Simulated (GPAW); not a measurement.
## Convergence series on HfSi₂ (Cmcm, 6 atoms in the cell)

```yaml
crystal:
  lattice:
    - [1.83889, -7.35796, 0.00000]
    - [1.83889, 7.35796, 0.00000]
    - [0.00000, 0.00000, 3.67962]
  atoms:
    - { symbol: Hf, position: [0.89426, 0.10574, 0.25000] }
    - { symbol: Hf, position: [0.10574, 0.89426, 0.75000] }
    - { symbol: Si, position: [0.25021, 0.74979, 0.25000] }
    - { symbol: Si, position: [0.74979, 0.25021, 0.75000] }
    - { symbol: Si, position: [0.44717, 0.55283, 0.75000] }
    - { symbol: Si, position: [0.55283, 0.44717, 0.25000] }
```

Level of theory: revPBE, GPAW PAW datasets revPBE (gpaw-data 1.0.1) (plane waves; GPAW).

The starting cell comes from a database of computed structures (which also holds hypothetical and non-ambient phases and stackings), without a prior relaxation at this level. Its lattice was rescaled by a random factor within 2.5 % of one. Without a gap this mesh is coarse (it stands for a supercell whose shortest vector is 18 Å).

Held fixed: mode = pw; xc = revPBE; kpts = 5 5 5; mesh shift (steps) = 0.5 0.5 0.5; occupations.name = methfessel-paxton; occupations.width = 0.1 eV; occupations.order = 1; nbands = -10; convergence.density = 1e-05 e/electron; symmetry.symmorphic = false; symmetry.tolerance = 0.0005; maxiter = 150.

ΔF is the free energy per atom less that of the last row (1100 eV).

| ecut | ΔF (meV/atom) | pressure (GPa) | largest force (eV/Å) | plane waves | iterations |
|---|---|---|---|---|---|
| 220 eV | 130.6 | -2.17 | 0.198 | 754 | 25 |
| 275 eV | 41.8 | -0.88 | 0.199 | 1042 | 27 |
| 330 eV | 9.6 | 0.35 | 0.197 | 1369 | 28 |
| 385 eV | 2.1 | 0.78 | 0.196 | 1736 | 26 |
| 440 eV | 0.76 | 0.88 | 0.197 | 2128 | 27 |
| 495 eV | 0.45 | 0.89 | 0.197 | 2512 | 26 |
| 550 eV | 0.31 | 0.90 | 0.197 | 2944 | 26 |
| 630 eV | 0.19 | 0.90 | 0.196 | 3600 | 26 |
| 715 eV | 0.12 | 0.90 | 0.196 | 4362 | 28 |
| 825 eV | 0.05 | 0.90 | 0.195 | 5396 | 28 |
| 960 eV | 0.01 | 0.90 | 0.197 | 6748 | 30 |
| 1100 eV | 0.00 | 0.90 | 0.196 | 8284 | 30 |

Pressure within 1 GPa of the last row: from ecut = 330 eV on; the one before it is off by 1.8 GPa. The value it settles on is 0.9 GPa at this level of theory and with the other settings as held.
